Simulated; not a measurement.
Starting geometry of a relaxation of a model of amorphous Al$_{28}$O$_{45}$Y$_{2}$, as a machine-learned potential (CHGNet) left it. It is a model cell: composition and starting density were chosen by hand, and all elements were melted together.

```
CELL_PARAMETERS angstrom
      9.42885     0.00000     0.00000
      0.00000     9.42885     0.00000
      0.00000     0.00000     9.42885
ATOMIC_POSITIONS crystal
  Al 0.45492 0.14723 0.44140
  Al 0.14152 0.43971 0.83192
  Al 0.21273 0.21706 0.29288
  Al 0.73096 0.00598 0.23060
  Al 0.23398 0.47341 0.14835
  Al 0.96556 0.29573 0.11891
  Al 0.42273 0.49344 0.40343
  Al 0.82647 0.34154 0.71009
  Al 0.60964 0.67879 0.20764
  Al 0.70534 0.46783 0.00109
  Al 0.47329 0.26694 0.73295
  Al 0.18297 0.21295 0.64597
  Al 0.95762 0.86047 0.44958
  Al 0.31678 0.69121 0.64468
  Al 0.20074 0.17807 0.96084
  Al 0.55990 0.85055 0.50168
  Al 0.94559 0.68660 0.67914
  Al 0.51116 0.99624 0.91932
  Al 0.62302 0.55007 0.67000
  Al 0.49280 0.69750 0.92314
  Al 0.72578 0.16692 0.97375
  Al 0.15175 0.72829 0.91249
  Al 0.70125 0.34681 0.26465
  Al 0.74954 0.14101 0.48827
  Al 0.94355 0.03119 0.75072
  Al 0.79930 0.82183 0.96480
  Al 0.03524 0.94360 0.15799
  Al 0.45885 0.17922 0.13489
  O  0.04352 0.36222 0.68233
  O  0.83033 0.01153 0.89810
  O  0.12016 0.09309 0.78767
  O  0.60211 0.83899 0.31051
  O  0.60977 0.84124 0.88985
  O  0.30828 0.29940 0.11293
  O  0.09490 0.89168 0.32978
  O  0.95928 0.88212 0.63755
  O  0.09319 0.38097 0.24247
  O  0.45096 0.70642 0.10456
  O  0.58770 0.03345 0.53613
  O  0.57576 0.15175 0.84011
  O  0.59399 0.32315 0.08992
  O  0.28976 0.57995 0.29669
  O  0.84684 0.16037 0.65109
  O  0.15758 0.83622 0.06499
  O  0.83457 0.99698 0.39441
  O  0.59255 0.51972 0.31507
  O  0.19001 0.55513 0.98412
  O  0.36801 0.81283 0.50707
  O  0.14029 0.62382 0.71879
  O  0.35699 0.07266 0.28789
  O  0.79312 0.33174 0.89583
  O  0.06556 0.31750 0.96002
  O  0.63961 0.72150 0.60069
  O  0.33982 0.75850 0.82435
  O  0.12643 0.21460 0.46383
  O  0.83361 0.43570 0.15485
  O  0.35364 0.06722 0.98921
  O  0.82446 0.53216 0.68488
  O  0.85612 0.88396 0.13944
  O  0.57120 0.53874 0.85989
  O  0.09932 0.12311 0.14137
  O  0.61741 0.17573 0.32610
  O  0.82624 0.16676 0.14395
  O  0.29468 0.32024 0.80512
  O  0.59996 0.04115 0.08757
  O  0.37854 0.31669 0.37746
  O  0.62195 0.35589 0.64931
  O  0.81115 0.31875 0.42575
  O  0.41739 0.53967 0.58865
  O  0.36800 0.16702 0.60964
  O  0.72147 0.65705 0.05644
  O  0.95229 0.74020 0.87313
  O  0.96049 0.67186 0.48062
  Y  0.00222 0.43829 0.45266
  Y  0.31084 0.82637 0.26186
```

All values below come from PBE, scalar-relativistic without spin-orbit coupling (plane waves to 420 eV, PAW). Sampling: the zone centre alone; Fermi-Dirac width 0.02 eV; no spin polarisation. The cell may change its shape at fixed volume.

Cut-offs for bonds: Al-Al 2.66 Å, Al-O 2.46 Å, Al-Y 3.20 Å, O-O 1.58 Å, O-Y 2.82 Å, Y-Y 3.74 Å. Two cations that share two anions don't count as bonded, nor two that share one unless they lie closer than Al-Al 2.59 Å, Al-Y 3.11 Å, Y-Y 3.64 Å.

### Question
What does the relaxation do?

### Answer
The energy falls by 4 meV/atom in 10 steps, and the largest force component goes from 0.28 to 0.017 eV/Å. Self-consistency was reached. Stress components of up to 0.8 GPa stay. Mean coordination at one set of cut-offs (metal atoms count anions alone where O, N, F or Cl are present): Al 4.82 to 4.79, O 3.27 to 3.24, Y 6.00 to 6.00.

### Question
Which 12 atoms move most, and how (Å, apart from the cell's own change and a common shift)?

### Answer

```csv
atom,dx,dy,dz
O29,0.54,0.13,-0.22
O64,0.18,0.00,0.29
Al8,-0.32,-0.06,0.01
O55,-0.11,-0.22,-0.10
Al12,-0.03,-0.09,-0.17
Al2,0.18,0.00,-0.03
O49,0.04,0.17,0.04
O66,-0.08,0.01,0.15
O58,0.04,-0.13,-0.08
O53,0.12,0.06,0.06
Al14,0.03,0.13,0.04
Al21,0.03,-0.13,-0.02
```
